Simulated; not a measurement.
## ZnSnP2: response to strain

Base system: ZnSnP2 in the chalcopyrite structure (space group I-42d, No. 122).

```
ZnSnP2
1.0
   -2.81093     2.81093     5.64086
    2.81093    -2.81093     5.64086
    2.81093     2.81093    -5.64086
Zn Sn P
2 2 4
Direct
  0.75000   0.25000   0.50000
  0.00000   0.00000   0.00000
  0.25000   0.75000   0.50000
  0.50000   0.50000   0.00000
  0.10050   0.12500   0.47550
  0.64950   0.62500   0.52450
  0.37500   0.89950   0.02450
  0.87500   0.35050   0.97550
```

Cartesian axes are those of the cell as printed.

Strains are applied to the cell and any free atomic positions relax; under biaxial strain the out-of-plane vector relaxes too; under stress the whole cell relaxes.

Computed with PBEsol, scalar-relativistic without spin-orbit coupling, earlier PAW set.

Notes on the quantities. energy relative to the base: free energy F.

| change | band gap | electron mass | energy relative to the base |
|---|---|---|---|
| base | 0.79 eV | 0.070 mₑ along c, 0.065 mₑ across (at Γ) | 0 meV/atom |
| biaxial strain −3.11 %, plane normal [001], relaxed out of plane | (withheld) | (withheld) | (withheld) |
| biaxial strain +4.05 %, plane normal [001], relaxed out of plane | 0.40 eV | 0.039 mₑ out of plane, 0.059 mₑ in plane (at Γ) | +23 meV/atom |
| isotropic strain −3.56 % | 0.95 eV | – | +66 meV/atom |
| uniaxial strain ε_zz = −0.45 % | 0.81 eV | 0.071 mₑ along z, 0.067 mₑ across (at Γ) | +0.2 meV/atom |
| tensor shear ε_xy = +3.50 % | 0.42 eV | 0.067 mₑ along z, 0.058 mₑ across (at Γ) | +18 meV/atom |
| tensor shear ε_xz = +0.71 % | 0.74 eV | 0.070 mₑ along z, 0.065 mₑ across (at Γ) | +0.8 meV/atom |
| uniaxial stress, 0.5 GPa tension along z | 0.76 eV | 0.071 mₑ along z, 0.063 mₑ across (at Γ) | +0.2 meV/atom |

**Question.** Complete the table.

**Answer.** 
- biaxial strain −3.11 %, plane normal [001], relaxed out of plane, band gap: 0.78 eV
- biaxial strain −3.11 %, plane normal [001], relaxed out of plane, electron mass: 0.094 mₑ out of plane, 0.068 mₑ in plane (at Γ)
- biaxial strain −3.11 %, plane normal [001], relaxed out of plane, energy relative to the base: +16 meV/atom

Masses are band curvatures over ±0.01 Å⁻¹ around the edge. Beyond what the load breaks, stability against distortions was not tested.
